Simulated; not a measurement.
## N on the 1x1 (10-10) surface of wurtzite GaN (cut with top plane Ga + N), one in a 2x1 cell, started at the site 'bridge Ga-Ga-Ga-N-N-N (span 3.3 Å)'

These are PBE (plane waves to 420 eV, PAW) values and carry that method's errors.

Model: 33-atom slab, 9.3 Å thick at the start under the adsorbate (thin: gaps and levels are the slab's own), 3x4x1 mesh, Fermi-Dirac 0.01 eV, dipole correction, 16 atoms held, the rest relaxed; held to the start's symmetry, so lower structures may exist; spin-polarised, ending with about 3.0 μB a cell, a value that depends on the mesh; orders that need a larger cell were not tried, no spin-orbit, no U, no dispersion correction. The slab shows no gap on its mesh. At the end it is bonded to 2 Ga. In PBE this state lies 1.94 eV over the lowest of the starts that converged ('top N', where the adsorbate paired with a surface N atom).

```
Property                                                                                                                        Value
--------------------------------------------------------------------------------------  ---------------------------------------------
adsorption energy against ½ N2(g)                                                                                             4.29 eV
change of the step from the bottom to the top vacuum level, against the clean slab                                            0.45 eV
energy released by relaxation                                                                                                 2.42 eV
height of the binding atom over the mean of the host atoms within 0.3 Å of the top one                                       143.3 pm
nearest host atoms of the binding atom                                                        Ga at 2.04 Å, Ga at 2.04 Å, N at 2.46 Å
largest move of a host atom                                                                                                    0.34 Å
note                                                                                    the adsorbate left its starting site by 1.3 Å
cost                                                                                                          roughly 28 core-minutes
```

A negative adsorption energy means that the adsorbate is more stable on the surface than in its reference.
